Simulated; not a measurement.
1T (CdI2-type) PtTe2: PBE at its full settings (plane-wave cutoff 520 eV, 18×18×12 k mesh (along the axes of the cell as run), Fermi–Dirac smearing 0.05 eV, scalar-relativistic PAW data made under PBE) and at cheaper ones, in a cell of 3 atoms with Γ-centred meshes.

```json
[
 {"level and setting": "PBE", "lattice constant a (Å)": "4.089", "c axis length (Å)": "5.381", "bulk modulus B0 (GPa)": "33.0", "band gap (eV)": "0.00"},
 {"level and setting": "PBE (300 eV cutoff)", "lattice constant a (Å)": "4.092", "c axis length (Å)": "5.372", "bulk modulus B0 (GPa)": "32.9", "band gap (eV)": "0.00"},
 {"level and setting": "PBE (Γ point alone)", "lattice constant a (Å)": "6.389", "c axis length (Å)": "2.173", "bulk modulus B0 (GPa)": "32.6", "band gap (eV)": "0.00"},
 {"level and setting": "PBE (4×4×4 k mesh)", "lattice constant a (Å)": "4.104", "c axis length (Å)": "5.395", "bulk modulus B0 (GPa)": "40.4", "band gap (eV)": "0.00"},
 {"level and setting": "PBE (6×6×6 k mesh)", "lattice constant a (Å)": "4.085", "c axis length (Å)": "5.405", "bulk modulus B0 (GPa)": "33.7", "band gap (eV)": "0.00"}
]
```

Largest shifts from the full settings: lattice constant a +56 % (PBE (Γ point alone)), against a difference of +1.56 % of the full result from the reference 4.026 Å (measured, temperature not stated, no zero-point or thermal correction; as tabulated in Pelayo et al. (2023), arXiv:2312.15371); lattice parameter c -60 % (PBE (Γ point alone)), against a difference of +3.06 % of the full result from the reference 5.221 Å (measured, temperature not stated, not corrected to a static lattice; as tabulated in Pelayo et al. (2023), arXiv:2312.15371); bulk modulus +22 % (PBE (4×4×4 k mesh)). The band gap is zero in every row.

Each row is at its own relaxed cell, so a gap follows the cell too. With the Γ point alone, the relaxation left the layered 1T structure for a flattened cell with c of only 2.173 Å. This is an artefact of the k mesh, not a phase of PtTe2, and the closeness of that row's bulk modulus to the full result is accidental.

Spin–orbit coupling is included only where a level's name says +SOC; with heavier elements it mostly lowers gaps and can invert bands. A gap of zero means that the bands touch or overlap. Density-functional gaps are differences of (generalised) Kohn–Sham levels.

Caveats: the cell comes from a level without a dispersion term, which matters for the spacing of layers, chains or molecules (PBE, PBE (300 eV cutoff), PBE (Γ point alone), PBE (4×4×4 k mesh), PBE (6×6×6 k mesh)). The program's density-functional and Hartree–Fock values are scalar-relativistic unless marked +SOC, with PAW data made under PBE.

Run with cheap settings on purpose, which may leave them unconverged: PBE (300 eV cutoff), PBE (4×4×4 k mesh), PBE (6×6×6 k mesh), PBE (Γ point alone).

The program is a quantum-chemistry and plane-wave code.
